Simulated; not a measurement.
Defect migration in spinel MgAl2O4: O vacancy, charge state +2. The step: a nearby O atom hops onto the vacant site; the atom moves 3.20 Å along (-0.28, 0.00, -0.28) of the unit cell; the moving atom starts with neighbours 3 Al at 1.92; Mg at 1.89 Å and ends with 3 Al at 1.92; Mg at 1.89 Å. A PBE band (plane-wave PAW, the Γ point alone, 56 host sites, 81 SCF runs with any check of the saddle's order, static, no finite-size correction) gives a forward barrier of 2.92 eV. The check of the saddle point's order was inconclusive, and it lies on a symmetry element of the cell, where a band can be held. The charge state is imposed; whether it is stable for some Fermi level was not computed. Forms of the defect that were not tried may lie lower.

Single points at the band's start and saddle point can refine it. Rough cost of one point, in units of the band's mean SCF on the same machine:

| Level | Cost of one point |
|---|---|
| PBE, a 2×2×2 k-point mesh shifted by half a step | about 7 |
| r2SCAN at 500 eV, the Γ point alone | about 4 |

Question: Which of these move the barrier by more than 0.1 eV, and how far does each move it?

Answer: PBE, a 2×2×2 k-point mesh shifted by half a step: +0.02 eV; r2SCAN at 500 eV, the Γ point alone: +0.18 eV. Each functional is compared with PBE at the same k-points.

The program is a quantum-chemistry and plane-wave code.
